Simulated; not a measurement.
## TiO2, response to strain

The parent structure is TiO₂ in the rutile structure (space group P4_2/mnm, No. 136; a = 4.5912 Å, c = 2.9390 Å). Axes: x, y, z lie along a, b, c of the conventional cell.

Strains are applied to the cell and any free atomic positions relax; under biaxial strain the out-of-plane vector relaxes too.

All numbers come from PBEsol (plane waves to 420 eV, PAW, spin-orbit coupling left out).

Computed cases, in order: the unstrained base; biaxial strain +0.60 %, plane normal [001], relaxed out of plane; biaxial strain +1.20 %, plane normal [001], relaxed out of plane; biaxial strain +2.40 %, plane normal [001], relaxed out of plane; biaxial strain +3.00 %, plane normal [001], relaxed out of plane.

Between which two neighbouring cases does the gap turn between direct and indirect?

Between biaxial strain +2.40 %, plane normal [001], relaxed out of plane (1.93 eV, direct at Γ) and biaxial strain +3.00 %, plane normal [001], relaxed out of plane (1.95 eV, indirect, M–Γ (83 % along) → Γ). The whole series: the unstrained base: 1.87 eV, direct at Γ; biaxial strain +0.60 %, plane normal [001], relaxed out of plane: 1.88 eV, direct at Γ; biaxial strain +1.20 %, plane normal [001], relaxed out of plane: 1.89 eV, direct at Γ; biaxial strain +2.40 %, plane normal [001], relaxed out of plane: 1.93 eV, direct at Γ; biaxial strain +3.00 %, plane normal [001], relaxed out of plane: 1.95 eV, indirect, M–Γ (83 % along) → Γ.

Gaps are Kohn–Sham eigenvalue differences; semilocal functionals usually give less than the measured gap. Whether these cells are dynamically stable was not tested. The final runs are not spin-polarised.

The program is a code for electronic structure.
